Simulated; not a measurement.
# By hand: formation energy of ZnIn2Ga2O7 (P-6m2) from the elements

This concerns the formation energy of ZnIn2Ga2O7 (P-6m2) from the elements. Reaction: 2 Ga (Cmce) + Zn (hcp) + 2 In (I4/mmm) + 7/2 O2 (gas) → ZnIn2Ga2O7 (P-6m2). Negative: the products are lower in energy. The value is per atom of the solid.

ZnIn2Ga2O7 (P-6m2), 24 atoms in the cell; this is a structure built by hand that this text hasn't matched to a measured one. Conventional cell: a = 3.3391 Å, b = 3.3391 Å, c = 29.4670 Å, α = 90.00°, β = 90.00°, γ = 120.00°.

Setting: static, neutral cells (PAW) whose structures rest at the PBE+D3(BJ) level. The program runs with its default PAW set. Other levels take these structures. The lattices are those relaxed with PBE+D3(BJ), so at other levels the solids can be strained. Larger cells are relaxed from a start prepared with the learned potential CHGNet, on a coarser mesh till forces fall under 0.03 eV/Å, which some starts already meet. A dispersion term (D3(BJ), or D4 for r2SCAN) was computed beside these levels and is taken off wherever the name lacks it. Spin-orbit coupling is left out.

Total energies of the cells in eV, at zero smearing width. They compare only within one column; the weights balance every element.

| cell | atoms | weight | PBE |
|---|---|---|---|
| ZnIn2Ga2O7 (P-6m2) | 24 | +1 | -52110.52724 |
| Ga (Cmce) | 4 | −1 | -15132.05586 |
| Zn (hcp) | 2 | −1 | -6638.03352 |
| In (I4/mmm) | 1 | −4 | -5597.83673 |
| O2 (gas) | 2 | −7 | -1129.93688 |

PBE: (-52110.52724) − (-15132.05586) − (-6638.03352) − 4 × (-5597.83673) − 7 × (-1129.93688) = -39.533 eV; dividing by 24 atoms gives -1.65 eV/atom.

What follows from the PBE value: A formula unit of ZnIn2Ga2O7 has 12 atoms, so it forms with -1.6472 × 12 = -19.766 eV, or -1907.1 kJ/mol at 96.485 kJ/mol per eV.
